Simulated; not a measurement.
Consider this model of molten Si$_{24}$O$_{47}$H$_{2}$. The frame is taken from the liquid, at a set temperature of 3500 K (mean kinetic temperature of the stretch 3893 K), run with the CHGNet potential and a short-range wall. O atoms were pushed apart under 1.9 Å during the dynamics, to hinder bonds among them. The volume is set by the preparation, not predicted. It is a model cell: composition and starting density were chosen by hand, and all elements were melted together. Formal charges leave 4 electrons over. Levels lie close to the Fermi energy in this frame, and no moments were tried. The stretch lasted under a few ps.

```
CELL_PARAMETERS angstrom
     10.27644     0.00000     0.00000
      0.00000    10.27644     0.00000
      0.00000     0.00000    10.27644
ATOMIC_POSITIONS crystal
  Si 0.00339 0.63947 0.30369
  Si 0.16833 0.38046 0.88328
  Si 0.67178 0.13786 0.66259
  Si 0.35824 0.52576 0.74592
  Si 0.87978 0.29088 0.69699
  Si 0.13915 0.58291 0.53434
  Si 0.58345 0.42878 0.32032
  Si 0.74959 0.81007 0.96259
  Si 0.42092 0.26941 0.50629
  Si 0.86411 0.61585 0.06792
  Si 0.93682 0.35559 0.00005
  Si 0.10055 0.92275 0.28275
  Si 0.86053 0.06652 0.10144
  Si 0.40141 0.92765 0.16467
  Si 0.36501 0.94236 0.89136
  Si 0.54998 0.39282 0.71781
  Si 0.17181 0.14393 0.78707
  Si 0.55351 0.83582 0.69139
  Si 0.55238 0.13051 0.22389
  Si 0.34092 0.79389 0.61731
  Si 0.22847 0.10671 0.50306
  Si 0.64064 0.78378 0.22860
  Si 0.67940 0.70157 0.46847
  Si 0.89341 0.40451 0.42530
  O  0.01721 0.65398 0.64274
  O  0.55820 0.31048 0.17355
  O  0.62008 0.24543 0.78599
  O  0.06186 0.45516 0.96199
  O  0.73178 0.09334 0.20239
  O  0.28491 0.07459 0.88227
  O  0.44235 0.68302 0.66101
  O  0.44120 0.08705 0.33363
  O  0.98991 0.99011 0.16637
  O  0.87554 0.69006 0.93567
  O  0.70136 0.66189 0.14296
  O  0.95443 0.30506 0.53362
  O  0.23775 0.51591 0.62874
  O  0.40690 0.86004 0.03268
  O  0.69393 0.82442 0.36181
  O  0.26880 0.84116 0.76479
  O  0.46012 0.37285 0.39239
  O  0.81320 0.13948 0.64650
  O  0.24966 0.97664 0.21279
  O  0.81855 0.99736 0.98276
  O  0.68024 0.76900 0.61406
  O  0.77291 0.41269 0.60744
  O  0.46787 0.06071 0.11700
  O  0.80342 0.35212 0.29461
  O  0.03755 0.11553 0.85399
  O  0.57108 0.21562 0.54384
  O  0.15606 0.55324 0.38810
  O  0.15073 0.31428 0.74504
  O  0.27108 0.24247 0.51269
  O  0.26867 0.50895 0.88270
  O  0.17633 0.06052 0.64956
  O  0.48541 0.82103 0.26374
  O  0.66354 0.87169 0.09861
  O  0.62806 0.98934 0.71154
  O  0.12195 0.05226 0.39133
  O  0.97297 0.20584 0.07861
  O  0.44397 0.91545 0.60102
  O  0.91892 0.55374 0.37000
  O  0.23104 0.76112 0.52729
  O  0.83422 0.46855 0.05348
  O  0.99103 0.62994 0.15999
  O  0.54072 0.47910 0.81997
  O  0.61923 0.55161 0.40617
  O  0.03144 0.80386 0.33680
  O  0.42604 0.40294 0.63054
  O  0.94527 0.35146 0.82368
  O  0.55086 0.83608 0.85646
  H  0.00498 0.04909 0.89464
  H  0.05942 0.65007 0.73225
```

Calculation: PBE, scalar-relativistic without spin-orbit coupling (plane waves to 420 eV, PAW). Sampling: the zone centre alone; Fermi-Dirac width 0.1 eV; no spin polarisation. One k-point is coarse where levels lie close to the Fermi energy, as here: forces can move by some tenths of an eV/Å on a denser mesh.

What static pressure (without the ions' kinetic part) does the frame have on this sampling and cutoff?

2.16 GPa

Give the DFT forces beside those of the CHGNet potential, and the mean absolute difference of the components.


| atom | Fx | Fy | Fz | Fx CHGNet | Fy CHGNet | Fz CHGNet |
|---|---|---|---|---|---|---|
| Si1 | 10.56 | 8.06 | 1.52 | 10.45 | 7.87 | 1.30 |
| Si2 | 3.16 | 0.09 | 1.74 | 1.38 | 1.37 | 0.30 |
| Si3 | -11.11 | -1.93 | 2.81 | -11.41 | -1.64 | 2.77 |
| Si4 | -0.62 | 1.71 | -0.96 | 0.04 | 0.98 | -1.14 |
| Si5 | -2.66 | 1.77 | -6.38 | -2.72 | 2.11 | -6.43 |
| Si6 | 0.19 | 6.02 | 4.89 | 0.28 | 6.03 | 4.62 |
| Si7 | 1.71 | -5.10 | -4.84 | 2.33 | -4.61 | -4.06 |
| Si8 | -2.33 | 4.40 | 0.27 | -1.26 | 3.84 | 1.56 |
| Si9 | 5.81 | 1.28 | -2.08 | 5.58 | 2.16 | -1.75 |
| Si10 | -2.75 | -0.32 | 2.37 | -2.34 | 0.38 | 2.64 |
| Si11 | 0.66 | -1.47 | -0.22 | 0.95 | -1.44 | -0.40 |
| Si12 | 2.13 | 9.25 | -4.06 | 1.88 | 9.71 | -4.15 |
| Si13 | 2.10 | 3.46 | 7.19 | 2.87 | 3.26 | 7.39 |
| Si14 | -1.64 | 0.90 | 5.63 | -1.60 | 1.25 | 5.68 |
| Si15 | 1.06 | -6.02 | -1.29 | 1.08 | -6.05 | -1.21 |
| Si16 | 9.54 | -13.50 | -7.30 | 8.03 | -12.11 | -7.46 |
| Si17 | 0.57 | 0.39 | -0.20 | 0.64 | -0.33 | -1.91 |
| Si18 | 3.55 | 3.53 | 2.40 | 2.37 | 3.32 | 1.90 |
| Si19 | 2.93 | 4.04 | 0.32 | 2.30 | 3.59 | -0.17 |
| Si20 | -2.35 | 3.40 | 3.72 | -1.62 | 3.36 | 3.78 |
| Si21 | -5.61 | -10.00 | -1.51 | -5.18 | -9.41 | -1.72 |
| Si22 | -3.12 | 1.08 | -6.24 | -3.10 | 0.93 | -5.29 |
| Si23 | 1.13 | -0.46 | 1.27 | -0.05 | -0.98 | 0.21 |
| Si24 | -5.11 | -3.26 | -0.18 | -5.02 | -2.35 | -0.12 |
| O25 | 1.77 | -1.87 | -1.30 | 2.06 | -1.93 | -1.09 |
| O26 | 0.63 | -0.27 | 3.10 | 0.75 | -0.68 | 2.96 |
| O27 | -0.47 | 1.45 | -2.49 | -0.28 | 1.05 | -2.69 |
| O28 | -1.48 | 0.86 | 3.87 | -0.82 | 0.12 | 3.65 |
| O29 | -1.45 | 0.68 | 0.18 | -1.62 | 0.92 | 0.50 |
| O30 | 0.38 | 1.41 | 0.03 | -0.06 | 2.28 | 0.02 |
| O31 | 0.85 | -3.06 | 1.41 | 1.24 | -2.82 | 1.29 |
| O32 | 1.40 | 1.57 | 2.18 | 2.04 | 2.31 | 2.71 |
| O33 | 0.90 | -1.74 | 2.14 | 0.78 | -2.08 | 2.23 |
| O34 | -0.87 | 2.78 | -0.70 | -1.52 | 3.27 | -0.99 |
| O35 | 3.24 | -3.23 | 0.27 | 3.07 | -3.12 | 0.30 |
| O36 | 2.34 | 0.32 | 0.26 | 2.68 | 0.13 | 0.30 |
| O37 | 1.35 | -0.09 | 1.81 | 1.24 | -0.28 | 1.91 |
| O38 | -3.18 | -1.48 | -5.91 | -3.08 | -1.53 | -5.75 |
| O39 | 2.50 | -0.73 | 4.41 | 2.81 | -0.81 | 4.27 |
| O40 | 2.21 | 0.80 | 1.97 | 2.30 | 0.91 | 2.62 |
| O41 | -2.23 | -0.73 | 1.23 | -2.43 | -0.92 | 1.08 |
| O42 | 8.82 | 2.49 | 0.38 | 8.78 | 2.47 | 0.34 |
| O43 | -0.87 | -3.74 | -0.03 | -0.74 | -4.11 | -0.33 |
| O44 | -1.00 | -4.25 | -6.80 | -1.20 | -4.61 | -7.48 |
| O45 | -0.61 | -1.17 | -1.01 | -0.27 | -1.35 | -0.98 |
| O46 | -0.45 | -0.95 | 1.53 | -0.01 | -1.35 | 1.70 |
| O47 | 0.69 | 0.75 | -3.15 | 0.99 | 0.62 | -3.52 |
| O48 | 0.46 | 1.34 | 3.72 | -0.64 | 1.45 | 3.81 |
| O49 | 1.37 | 5.15 | -3.62 | 1.34 | 5.83 | -3.60 |
| O50 | -0.79 | -0.75 | 0.91 | -0.46 | -1.71 | 1.44 |
| O51 | -2.39 | 0.60 | -3.66 | -2.54 | 0.75 | -3.65 |
| O52 | 1.59 | -3.76 | -2.04 | 2.70 | -3.86 | 0.05 |
| O53 | 0.58 | 6.91 | 0.17 | 1.08 | 5.88 | 0.21 |
| O54 | 2.54 | 0.25 | -2.38 | 2.11 | -0.29 | -2.05 |
| O55 | 0.72 | 1.17 | -1.21 | 0.42 | 1.44 | -0.76 |
| O56 | -0.89 | -0.08 | -1.11 | -1.34 | -0.01 | -1.25 |
| O57 | 1.06 | 0.21 | -1.17 | 0.93 | 0.19 | -1.73 |
| O58 | 1.18 | 2.55 | -1.55 | 1.24 | 2.84 | -1.59 |
| O59 | 0.85 | -0.28 | 1.85 | 0.55 | -0.27 | 2.18 |
| O60 | -3.19 | 3.23 | -1.66 | -3.43 | 3.51 | -1.79 |
| O61 | -0.76 | -1.57 | -1.22 | -0.51 | -1.77 | -1.05 |
| O62 | -7.31 | -5.73 | 6.87 | -7.35 | -6.44 | 7.14 |
| O63 | -3.36 | -2.56 | -3.17 | -3.34 | -2.73 | -3.31 |
| O64 | -0.07 | -4.10 | -0.87 | -0.37 | -4.02 | -1.07 |
| O65 | 0.12 | 0.44 | -5.11 | -0.07 | 0.53 | -5.38 |
| O66 | -3.59 | 10.91 | 10.02 | -3.64 | 10.51 | 9.55 |
| O67 | 0.86 | 3.87 | 0.89 | 1.40 | 3.93 | 0.93 |
| O68 | -1.71 | -5.99 | 1.30 | -1.42 | -5.84 | 1.17 |
| O69 | -1.39 | -1.12 | -0.74 | -1.38 | -0.99 | -0.57 |
| O70 | -3.91 | -1.54 | 0.88 | -3.54 | -1.54 | 1.08 |
| O71 | -0.78 | -0.64 | -1.13 | -0.63 | -1.07 | -1.35 |
| H72 | -2.76 | -5.73 | 3.36 | -2.83 | -6.25 | 3.77 |
| H73 | -0.70 | 0.10 | -1.57 | -0.87 | 0.20 | -1.59 |
(forces in eV/Å)
Mean absolute difference 0.345 eV/Å against an r.m.s. DFT component of 3.47 eV/Å.
